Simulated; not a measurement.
The parent structure is Re in the hcp (Mg type) structure (space group P6_3/mmc, No. 194; a = 2.758 Å, c = 4.463 Å).

The other end (x = 1) is Os in the hcp (Mg type) structure (space group P6_3/mmc, No. 194): 14.01 Å³/atom, gap zero.

The values are results of r2SCAN (PAW; 500 eV plane waves; no SOC), not measurements.

Base values:

```
Property           Result
---------------  --------
Volume per atom  14.70 Å³
```

Now apply this change: Os replaces 50.0 % of the Re, ordered in a cell of 8 atoms (starting symmetry Pm) and fully relaxed.

Tabulated Pauling electronegativity and covalent radius: Re 1.90, 1.51 Å; Os 2.20, 1.44 Å.

Starting cell:

```yaml
crystal:
  lattice:
    - [-2.73630, 0.00000, 0.00000]
    - [0.00000, -4.73942, 4.42794]
    - [0.00000, 4.73942, 4.42794]
  atoms:
    - { symbol: Re, position: [0.00000, 0.20833, 0.54167] }
    - { symbol: Os, position: [0.50000, 0.95833, 0.79167] }
    - { symbol: Os, position: [0.00000, 0.70833, 0.04167] }
    - { symbol: Os, position: [0.50000, 0.45833, 0.29167] }
    - { symbol: Re, position: [0.50000, 0.04167, 0.20833] }
    - { symbol: Re, position: [0.00000, 0.79167, 0.45833] }
    - { symbol: Os, position: [0.50000, 0.54167, 0.70833] }
    - { symbol: Re, position: [0.00000, 0.29167, 0.95833] }
```

Q: Predict the new volume per atom.

A: The volume per atom drops by 0.37 Å³ (14.70 Å³ → 14.33 Å³).

Each cell is one ordered arrangement of few atoms, which overstates ordering effects compared with a random alloy. No phonon test of stability was made. The final runs are not spin-polarised.
